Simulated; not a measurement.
The reference is AlN in the rock salt structure (space group Fm-3m, No. 225; a = 4.045 Å; a cell from a computed database, its experimental status unchecked). Axes: x, y, z lie along the cube axes.

The change: tensor shear ε_xy = −2.89 % (engineering shear γ = -0.0578), atoms relaxed at fixed cell.

Levels (PAW): PBEsol (420 eV, no spin-orbit coupling); r2SCAN (500 eV, spin-orbit coupling left out).

The geometry is relaxed with PBEsol.

| Property | Result |
|---|---|
| PBEsol band gap | 3.44 eV |
| PBEsol smallest direct gap | 5.09 eV |
| PBEsol gap character | indirect, Γ → X |

Task: What does r2SCAN give at this geometry for the band gap, smallest direct gap and gap character?

Result: The band gap increases by 0.85 eV, from 3.44 eV to 4.29 eV; the smallest direct gap goes up by 0.80 eV, from 5.09 eV to 5.89 eV; the gap character remains indirect, Γ → X.

Single points use the geometry relaxed with PBEsol. The cells carry an imposed strain or load. Stability against distortions was not tested. This is not the structure that AlN has at room temperature and ambient pressure. Labels are those of the standard path for the cell's own space group.
